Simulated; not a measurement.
**PBE-D3(BJ) against r2SCAN+rVV10: BN, uniaxial strain ε_xx = −0.88 %**

Base system: BN in the h-BN type structure (space group P6_3/mmc, No. 194; a = 2.506 Å, c = 6.616 Å; layered, stacked along the Cartesian z axis). Axes: x lies along a and z along c of the hexagonal cell.

(Cell as relaxed with PBE-D3(BJ).)

Levels (PAW, earlier PAW set): PBE-D3(BJ) (420 eV, no SOC); r2SCAN+rVV10 (500 eV, without spin-orbit coupling).

Each level relaxes its own structure.

```tsv
base	PBE-D3(BJ)	r2SCAN+rVV10
volume per atom	8.99 Å³	8.83 Å³
lattice parameter a	2.506 Å	2.500 Å
band gap	4.24 eV	4.74 eV
```

It is then changed as follows: uniaxial strain ε_xx = −0.88 %, all other strain components held at zero; the atoms relax in the strained cell.

```tsv
quantity	PBE-D3(BJ)	r2SCAN+rVV10
smallest direct gap	4.67 eV	___
band gap	4.22 eV	___
stress (xx, yy, zz, yz, xz, xy; compression positive)	(7.92, 1.81, -0.03, 0.00, 0.00, 0.00) GPa	___
```

### Question
Given the PBE-D3(BJ) results, estimate those of r2SCAN+rVV10.

### Answer

- smallest direct gap, r2SCAN+rVV10: 5.20 eV
- band gap, r2SCAN+rVV10: 4.72 eV
- stress (xx, yy, zz, yz, xz, xy; compression positive), r2SCAN+rVV10: (8.37, 1.85, 0.01, 0.00, 0.00, 0.00) GPa

PBE-D3(BJ)'s smallest direct gap lies 0.53 eV below r2SCAN+rVV10's; PBE-D3(BJ)'s band gap lies 0.493 eV below r2SCAN+rVV10's. Neither level is exact; r2SCAN+rVV10 is the comparison here, not a measurement.

No phonon test of stability was made.
